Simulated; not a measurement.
# Ir: Ir interstitial (started 1.92 Å from the nearest host atom), symmetric start

Base system: a 12-atom supercell of Ir in the fcc (Cu type) structure (space group Fm-3m, No. 225; a = 3.8450 Å) at its relaxed geometry.

Now apply this change: a neutral Ir interstitial (started 1.92 Å from the nearest host atom), symmetric start, atoms relaxed at fixed cell.

The values are results of DFT with r2SCAN, PAW potentials and a 500 eV plane-wave cutoff, scalar-relativistic without spin-orbit coupling, earlier PAW set, not measurements. k-mesh 7×5×7 (Γ-centred); smearing 0.05 eV (Fermi–Dirac).

| quantity | base | changed | shift |
|---|---|---|---|
| pressure | 0.1 GPa | 79.0 GPa | +78.98 GPa |
| final site of the added atom | – | 6 Ir at 2.23 Å (octahedral) | – |

Final structure:

```yaml
crystal:
  lattice:
    - [0.00000, 3.84505, 3.84505]
    - [3.84505, -3.84505, 3.84505]
    - [3.84505, 3.84505, 0.00000]
  atoms:
    - { symbol: Ir, position: [0.00000, 0.00000, 0.00000] }
    - { symbol: Ir, position: [0.00000, 0.00000, 0.50000] }
    - { symbol: Ir, position: [0.18764, 0.29485, 0.18764] }
    - { symbol: Ir, position: [0.18764, 0.29485, 0.62471] }
    - { symbol: Ir, position: [0.33333, 0.65267, 0.33333] }
    - { symbol: Ir, position: [0.37529, 0.70515, 0.81236] }
    - { symbol: Ir, position: [0.50000, 0.00000, 0.00000] }
    - { symbol: Ir, position: [0.50000, 0.00000, 0.50000] }
    - { symbol: Ir, position: [0.62471, 0.29485, 0.18764] }
    - { symbol: Ir, position: [0.66667, 0.34733, 0.66667] }
    - { symbol: Ir, position: [0.81236, 0.70515, 0.37529] }
    - { symbol: Ir, position: [0.81236, 0.70515, 0.81236] }
    - { symbol: Ir, position: [0.00000, 0.50000, 0.00000] }
```

In so small a cell the defect repeats every few ångströms: this is a dense ordered array of self-interstitials, not a dilute defect. The defect started on the symmetric site and kept its symmetry, so it may sit on a saddle. The final runs are not spin-polarised. The defect cell is not spin-polarised.
